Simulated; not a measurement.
**As, stacking variants**

Take As in the A7 type structure (space group R-3m, No. 166; layered) as the base.

```
As
1.0
    1.89173     1.09219     3.36977
   -1.89173     1.09219     3.36977
    0.00000    -2.18438     3.36977
As
2
Direct
  0.23028   0.23028   0.23028
  0.76972   0.76972   0.76972
```

Each stacking is fully relaxed; shifts [u, v] are in units of the layer's in-plane vectors (at 120° in hexagonal layers), while a₁, a₂ are such vectors taken at 60°.

All numbers come from PBE-D3(BJ)/PAW, spin-orbit coupling left out.

Notes on the quantities. energy relative to the base: σ→0; to 0.01 eV only: unlike meshes or grids. gap between layers: in the two-layer P-3m1 cell the layers pair up, so its two gaps differ; the wider one is given.

| variant | volume per atom | gap between layers | energy relative to the base |
|---|---|---|---|
| base | 20.89 Å³ | – | 0.00 eV/atom |
| two layers a cell, second shifted by (a₁+a₂)/3, start P-3m1 | 24.38 Å³ | 3.46 Å | +0.08 eV/atom |
| one layer a cell, next layer shifted by [0, 0], start P-3m1 | 23.26 Å³ | 2.78 Å | +0.07 eV/atom |
| two layers a cell, second turned by 180° and shifted by 2(a₁+a₂)/3, start P6_3/mmc | 28.73 Å³ | 3.81 Å | +0.14 eV/atom |
| two layers a cell, second turned by 180° and shifted by [0, 0], start P6_3mc | (withheld) | (withheld) | (withheld) |
| one layer a cell, next layer shifted by (a₁+a₂)/3, start R-3m | 28.38 Å³ | 3.75 Å | +0.14 eV/atom |
| one layer a cell, next layer shifted by 2(a₁+a₂)/3, start R-3m | 20.89 Å³ | 2.08 Å | 0.00 eV/atom |

Task: What belongs in the blanks?

Result: 
- two layers a cell, second turned by 180° and shifted by [0, 0], start P6_3mc, volume per atom: 22.72 Å³
- two layers a cell, second turned by 180° and shifted by [0, 0], start P6_3mc, gap between layers: 2.61 Å
- two layers a cell, second turned by 180° and shifted by [0, 0], start P6_3mc, energy relative to the base: +0.05 eV/atom

The base has no gap but was solved on a k-mesh chosen for an insulator, which is coarse for it. No symmetry-breaking start was tried, so stability is untested.
